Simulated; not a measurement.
Start from Si (space group Ia-3, No. 206; a = 6.6014 Å).

All numbers come from Kohn–Sham DFT with the PBEsol functional, run with PAW and 420 eV plane waves, no SOC, earlier PAW set.

One change was made to it. Results:

```csv
quantity,base,after
band gap,zero,zero
volume per atom,17.98 Å³,17.85 Å³
```

### Question
Name the change that was made.
(A) pressure 3 GPa
(B) pressure −1 GPa
(C) pressure 1.5 GPa
(D) pressure −2 GPa
(E) pressure 0.7 GPa

### Answer
E, pressure 0.7 GPa. For comparison, the volume per atom in the other runs: pressure −2 GPa gives 18.40 Å³; pressure 3 GPa gives 17.43 Å³; pressure 1.5 GPa gives 17.70 Å³; pressure −1 GPa gives 18.18 Å³.

Load acts through the strain it causes; cell and atoms are relaxed under it. No phonon test of stability was made. This is not the structure that Si has at room temperature and ambient pressure. A zero or small gap of Si can be the functional's error rather than a property of the material.
